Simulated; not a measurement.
**What biaxial strain −0.49 %, plane normal [111], relaxed out of plane does to hypothetical rock salt PdGe**

Consider PdGe in the rock salt structure (space group Fm-3m, No. 225; a = 5.166 Å; a hypothetical phase, not in the database extracts checked). Axes: x, y, z lie along the cube axes.

Modification: biaxial strain −0.49 %, plane normal [111], relaxed out of plane (Cartesian); in-plane vectors clamped, the third vector and the atoms free.

The values are results of r2SCAN/PAW, scalar-relativistic without spin-orbit coupling, not measurements. k-mesh 16×16×16 (Γ-centred); smearing 0.05 eV (Fermi–Dirac).

| quantity | base | changed | shift |
|---|---|---|---|
| space group | Fm-3m (No. 225) | R-3m (No. 166) | – |
| shortest interatomic distance | 2.583 Å | 2.585 Å | +0.002 Å |
| energy relative to the base (free energy F) | 0 meV/atom | -0.3 meV/atom | -0.3 meV/atom |
| pressure (mean of the normal stresses, compression positive) | 0.0 GPa | -0.3 GPa | -0.3 GPa |
| band gap | zero | zero | – |
| out-of-plane strain (rough) | – | +1.23 % | – |
| mean in-plane stress (compression positive) (rough) | – | -0.5 GPa | – |

Cost of the whole job for the changed cell (relaxation, final SCF and bands): very roughly 50 core-seconds.

Without a gap, meshes like the base's 16×16×16 leave anisotropic stresses uncertain by several tenths of a GPa, and small strain energies with them. No phonon test of stability was made. All final runs are without spin polarisation.
